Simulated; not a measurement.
Point defects in P

Consider a 16-atom supercell of P in the black-P type structure (space group Cmce, No. 64; a = 3.350 Å, b = 9.898 Å, c = 3.827 Å; layered, stacked along the Cartesian y axis) at its relaxed geometry.

One neutral defect a cell, atoms relaxed at fixed cell.

Calculations: PBEsol-D3(BJ) (PAW, no SOC).

```csv
variant,pressure,largest displacement of a host atom from its site in the perfect cell
perfect supercell,0.0 GPa,–
"Si on a P site, symmetric start",-0.2 GPa,0.17 Å
"Ga on a P site, symmetric start",0.4 GPa,0.22 Å
"H interstitial (started 1.79 Å from the nearest host atom), symmetric start",0.5 GPa,0.20 Å
"Ru on a P site, symmetric start",-2.5 GPa,0.27 Å
As on a P site,1.1 GPa,0.10 Å
```

In so small a cell the defect repeats every few ångströms: this is an ordered compound, not a dilute defect. Defects with a symmetric start kept the site's symmetry and may sit on a saddle; the others started slightly shaken. All final runs are without spin polarisation.
